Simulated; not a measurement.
Consider WO3 (space group Cmcm, No. 63; a = 5.454 Å, b = 5.474 Å, c = 7.460 Å; a cell from a computed database, its experimental status unchecked).

Now apply this change: a hydrostatic pressure of 0.3 GPa.

Levels (PAW): PBEsol (420 eV, without spin-orbit coupling); PBEsol+SOC (420 eV, spin-orbit coupling included).

The geometry is relaxed with PBEsol.

* **PBEsol pressure**: 0.29 GPa
* **PBEsol lowest conduction level above the VBM at special points**: Γ 1.34 eV; S 1.41 eV; Z 2.29 eV; R 3.26 eV

Q: What does PBEsol+SOC give at this geometry for the pressure, lowest conduction level above the VBM at special points and hole mass?

A: The pressure falls by 0.30 GPa to -0.01 GPa; the lowest conduction level above the VBM at special points changes from Γ 1.34 eV; S 1.41 eV; Z 2.29 eV; R 3.26 eV to Γ 1.22 eV; S 1.39 eV; Z 2.26 eV; R 3.22 eV; the hole mass comes out as 1.6 mₑ along a, 2.0 mₑ along b, 1.4 mₑ along c (at Y).

Single points use the geometry relaxed with PBEsol. Differences between runs with and without spin-orbit coupling are approximate. With W present, leaving out spin-orbit coupling can change the band edges. The levels and masses belong to the bands next to the band gap. Load acts through the strain it causes; cell and atoms are relaxed under it. Effective masses come from finite differences of ±0.01 Å⁻¹. Stability against distortions was not tested.
